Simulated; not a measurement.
**LiNbO3 (R-3c, No. 167, 10 atoms in the cell; start mp-552588; high-temperature phase)**

All values below come from dielectric-dependent PBEsol hybrid (PAW).

Settings: plane-wave cutoff 460 eV, 6×6×6 k mesh, Fermi–Dirac smearing 0.01 eV, no spin polarisation, scalar-relativistic PAW data made under PBE.

Cell (relaxed with PBEsol):

```
CELL_PARAMETERS angstrom
      2.59124     1.49605     4.54921
     -2.59124     1.49605     4.54921
      0.00000    -2.99210     4.54921
ATOMIC_POSITIONS crystal
  Li 0.25000 0.25000 0.25000
  Li 0.75000 0.75000 0.75000
  Nb 0.50000 0.50000 0.50000
  Nb 0.00000 0.00000 0.00000
  O  0.12957 0.37043 0.75000
  O  0.87043 0.62957 0.25000
  O  0.75000 0.12957 0.37043
  O  0.25000 0.87043 0.62957
  O  0.37043 0.75000 0.12957
  O  0.62957 0.25000 0.87043
```

| Quantity | Value |
|---|---|
| band gap | 3.84 eV |
| smallest direct gap on the k points sampled | 3.94 eV |

Note: held by symmetry at 0 K, a high-temperature phase can be a saddle point; cell and atoms aren't relaxed at this level (largest force component 0.14 eV/Å, pressure -3.6 GPa).

Spin–orbit coupling is not included.

The computed numbers hold no vibrational or temperature effects.

The result took roughly 17 core-minutes.

A start named mp-… is a Materials Project structure, which need not be a measured phase.

The program is a first-principles code.
